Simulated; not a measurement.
For AlB2-type AlB2, r²SCAN (PAW) gives:

- lattice parameter a: 2.993 Å
- lattice parameter c: 3.270 Å

What does B3LYP (VWN-RPA form) (plane waves, PAW) give for the same quantities?


- lattice constant a: 2.999 Å (goes up by 0.2 %)
- lattice parameter c: 3.307 Å (grows by 1.1 %)

For comparison: lattice constant a 3.006 Å (measured, 300 K, not corrected to a static lattice, Al-deficient sample, Al0.89B2; as tabulated in Loa et al. (2002), arXiv:cond-mat/0206051); lattice parameter c 3.255 Å (measured, 300 K, not corrected to a static lattice, Al-deficient sample, Al0.89B2; as tabulated in Loa et al. (2002), arXiv:cond-mat/0206051).

Changes are worked out from the printed values.

Unless a cell is named, each level is at its own relaxed cell (r²SCAN 8.45, B3LYP (VWN-RPA form) 8.59 Å³/atom).

The program's density-functional and Hartree–Fock values are scalar-relativistic unless marked +SOC, with PAW data made under PBE.
